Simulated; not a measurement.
Sb: response to strain

The reference is Sb (space group R-3m, No. 166; a = 4.320 Å, c = 11.023 Å (hexagonal axes); relaxed with 0.1 eV smearing). Axes: x lies along a and z along c of the hexagonal cell.

Strains are applied to the cell and any free atomic positions relax; under biaxial strain the out-of-plane vector relaxes too; under stress the whole cell relaxes.

The values are results of DFT with PBE-D3(BJ), PAW potentials and a 420 eV plane-wave cutoff, scalar-relativistic without spin-orbit coupling, not measurements.

Notes on the quantities. pressure: mean of the normal stresses, compression positive.

```csv
change,shortest interatomic distance,pressure
base,2.934 Å,0.0 GPa
"biaxial strain −0.75 %, plane normal [001], relaxed out of plane",2.927 Å,0.4 GPa
"biaxial strain +4.22 %, plane normal [001], relaxed out of plane",2.988 Å,-2.3 GPa
isotropic strain −4.72 %,2.948 Å,8.8 GPa
isotropic strain −1.20 %,2.921 Å,1.8 GPa
uniaxial strain ε_xx = −4.17 %,2.911 Å,2.2 GPa
uniaxial strain ε_xx = −1.72 %,2.920 Å,0.9 GPa
uniaxial strain ε_xx = +2.13 %,…,…
uniaxial strain ε_yy = +2.50 %,2.943 Å,-1.2 GPa
"uniaxial stress, 0.5 GPa compression along z",2.937 Å,–
```

Problem. What belongs in the blanks?

Solution. 
- uniaxial strain ε_xx = +2.13 %, shortest interatomic distance: 2.936 Å
- uniaxial strain ε_xx = +2.13 %, pressure: -1.0 GPa

Beyond what the load breaks, stability against distortions was not tested.
